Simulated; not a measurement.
The parent structure is CdTe in the rock salt structure (space group Fm-3m, No. 225; a model cell).

```yaml
crystal:
  lattice:
    - [0.00000, 3.01114, 3.01114]
    - [3.01114, 0.00000, 3.01114]
    - [3.01114, 3.01114, 0.00000]
  atoms:
    - { symbol: Cd, position: [0.50000, 0.50000, 0.50000] }
    - { symbol: Te, position: [0.00000, 0.00000, 0.00000] }
```

Calculations: PBE-D3(BJ), spin-orbit coupling left out.

Perturbation: the flat (001) atomic planes of the rock salt cell, which is not a layered crystal, are taken as layers and restacked (one layer a cell, next layer shifted by [1/2, 0], start Cmmm; a/√3 is a third of the long diagonal of a hexagonal layer's cell, and shifts in brackets are in units of the in-plane vectors) and relaxed.

Starting cell:

```
CdTe
1.0
   -2.12919     0.00000    -3.01114
   -2.12919     0.00000     3.01114
    0.00000     4.25839     0.00000
Cd Te
1 1
Direct
  0.50000   0.50000   0.50000
  0.00000   0.00000   0.00000
```

**Question.** Estimate the effect on the gap between layers.

**Answer.** The gap between layers comes out as 3.31 Å.

**Question.** How does this affect the energy relative to the base?

**Answer.** The energy rises by 0.26 eV/atom (to 0.01 eV only: unlike meshes or grids).

Whether these cells are dynamically stable was not tested. The base started in Pnma and relaxed to Fm-3m at this level. The final runs are not spin-polarised. This is not the structure that CdTe has at room temperature and ambient pressure.
